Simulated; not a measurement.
Input and output of a self-consistent single point for TiZn3 (P6_3/mmc, 8 atoms in the cell) (unnamed code).

Level of theory: PBEsol, PAW files made with PBE (plane waves; the unnamed code).

The change in words: lattice scaled by 0.98. Reference geometry:
```
TiZn3
1.0
    5.58929     0.00000     0.00000
   -2.79464     4.84047     0.00000
    0.00000     0.00000     4.31574
Ti Zn
2 6
Cartesian
  2.79465   1.61349   1.07893
  0.00000   3.22698   3.23680
  1.38142   0.79756   3.23680
  1.41322   4.04290   1.07893
  0.00000   1.59513   1.07893
  2.79464   3.24534   3.23680
  4.20787   0.79756   3.23680
 -1.41322   4.04290   1.07893
```

Reference input (self-consistent single point, DFT, PBEsol, plane waves, PAW files made with PBE): kpoints.mp_grid.grid = 5 5 5; hamiltonian.xc = pbesol; hamiltonian.pseudopotentials = {kind: paw} (an earlier, softer set of the program's PAW files); scf.occupations.method = gaussian; scf.occupations.width = 0.1 eV. This run's input differs from it in these lines:

```diff
@@ -3,5 +3,5 @@
   lattice:
-    - [5.58928900, 0.00000000, 0.00000000]
-    - [-2.79464400, 4.84046600, 0.00000000]
-    - [0.00000000, 0.00000000, 4.31573600]
+    - [5.47750300, 0.00000000, 0.00000000]
+    - [-2.73875100, 4.74365700, 0.00000000]
+    - [0.00000000, 0.00000000, 4.22942100]
   atoms:
```

Output, abridged:

```
SCF iter   1: F=—  HF=-24638.505453 eV  |F-HF|=—  |Δ(HF+E_count)|=         —  Δρ=1.18e-1  dr2=1.73e1  ethr=3.10e-3  ⟨swp⟩=6.1  Hψ=3624  notcnv=0
all-band conjugate gradients solve this SCF's bands
preconditioner: auto → Kerker (q_TF=auto, 2.668 Å⁻¹)
SCF iter   2: F=—  HF=-24635.815503 eV  |F-HF|=—  |Δ(HF+E_count)|=    2.69e0  Δρ=3.34e-2  dr2=3.06e0  ethr=3.10e-3  ⟨swp⟩=2.1  Hψ=1713  notcnv=0  defer=33
   [... lines left out ...]
SCF iter   6: F=—  HF=-24634.964894 eV  |F-HF|=—  |Δ(HF+E_count)|=   1.73e-3  Δρ=5.30e-4  dr2=4.89e-4  ethr=8.88e-6  ⟨swp⟩=2.1  Hψ=1451  notcnv=0  defer=32
SCF iter   7: F=—  HF=-24634.964930 eV  |F-HF|=—  |Δ(HF+E_count)|=   3.61e-5  Δρ=2.40e-4  dr2=6.68e-5  ethr=5.09e-7  ⟨swp⟩=2.0  Hψ=1438  notcnv=0  defer=32
SCF iter   8: F=—  HF=-24634.964941 eV  |F-HF|=—  |Δ(HF+E_count)|=   1.11e-5  Δρ=4.21e-5  dr2=2.14e-6  ethr=6.95e-8  ⟨swp⟩=2.0  Hψ=1385  notcnv=0  defer=32
SCF iter   9: F=-24634.964941 eV  HF=-24634.964941 eV  |F-HF|=3.92e-8  |Δ(HF+E_count)|=   3.62e-7  Δρ=8.54e-6  dr2=5.12e-8  ethr=1.04e-10  ⟨swp⟩=11.3  Hψ=4271  notcnv=0
SCF 1 converged in 9 iterations: F = -24634.964941 eV  dr2 = 5.12e-8
Free energy (F): -24634.964941 eV
Internal energy: -24634.954001 eV  (E = F + TS)
E sigma→0 (E₀):  -24634.959471 eV
Entropy (-TS):   -0.010940 eV (-1.367 meV/atom)
Fermi energy:    13.289532 eV
--- Forces (eV/Å), atoms counted from 1 ---
  atom   1  Ti    -0.00000000    -0.00000000    -0.00000000
  atom   2  Ti     0.00000000     0.00000000     0.00000000
  atom   3  Zn    -0.01563307    -0.00902576     0.00000000
  atom   4  Zn     0.01563307     0.00902576    -0.00000000
  atom   5  Zn    -0.00000000    -0.01805151     0.00000000
  atom   6  Zn     0.00000000     0.01805151    -0.00000000
  atom   7  Zn     0.01563307    -0.00902576     0.00000000
  atom   8  Zn    -0.01563307     0.00902576    -0.00000000
--- Stress (GPa, compression-positive) ---
        3.780380       0.000000      -0.000000
        0.000000       3.780380      -0.000000
       -0.000000      -0.000000       3.737668
  P = ⅓ Tr σ = 3.7661 GPa (37.661 kbar)
  The stress holds the Pulay correction. Without it, at fixed plane waves, as pw.x and ABINIT print it: P = 3.6769 GPa
```

The run converged in 9 iterations. Against the reference run the free energy is nearly the same (within 1 meV/atom), the pressure goes from -3.38 to 3.77 GPa and the largest force hardly changes in size (0.019 to 0.018 eV/Å), but the forces on the Zn atoms reverse direction.

The starting cell comes from a database of computed structures (which also holds hypothetical and non-ambient phases and stackings), without a prior relaxation at this level. Its lattice was rescaled by a random factor within 2.5 % of one. For this run, on top of that: lattice scaled by 0.98. Spin polarisation is off. With a pressure of about 4 GPa the cell is away from its equilibrium volume at this level. The unnamed code's pressure includes its estimate of the finite-basis (Pulay) stress.

Keys are those of the unnamed code.
